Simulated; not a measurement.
Wurtzite MgSe (model structure), treated with PBE0 (PAW).

Settings: plane-wave cutoff 500 eV, 6×6×4 k mesh (along the axes of the cell as run), gaussian smearing 0.02 eV, scalar-relativistic PAW data made under PBE.

Cell (relaxed with r²SCAN):

```cif
data_Mg2Se2
_chemical_formula_sum 'Mg2 Se2'
_space_group_name_H-M_alt 'P 1'
_space_group_IT_number 1
_cell_length_a 4.22143
_cell_length_b 4.22143
_cell_length_c 6.81656
_cell_angle_alpha 90.000
_cell_angle_beta 90.000
_cell_angle_gamma 120.000
loop_
_space_group_symop_operation_xyz
  'x, y, z'
loop_
_atom_site_label
_atom_site_type_symbol
_atom_site_fract_x
_atom_site_fract_y
_atom_site_fract_z
_atom_site_occupancy
Mg1 Mg 0.33333 0.66667 0.99922 1
Mg2 Mg 0.66667 0.33333 0.49922 1
Se1 Se 0.33333 0.66667 0.37778 1
Se2 Se 0.66667 0.33333 0.87778 1
```

Question: Estimate the band gap that the calculation returns.

Answer: 
- band gap = 4.29 eV (on the SCF k mesh)

Note: the relaxation could raise the start's symmetry but not lower it, so the cell can be a saddle point.

Spin–orbit coupling is not included.

The result took very roughly 3 core-minutes.

A model structure was made by putting elements into a prototype or built by hand; it is no filed structure, need not be a known phase, and can be a saddle point held by its symmetry.
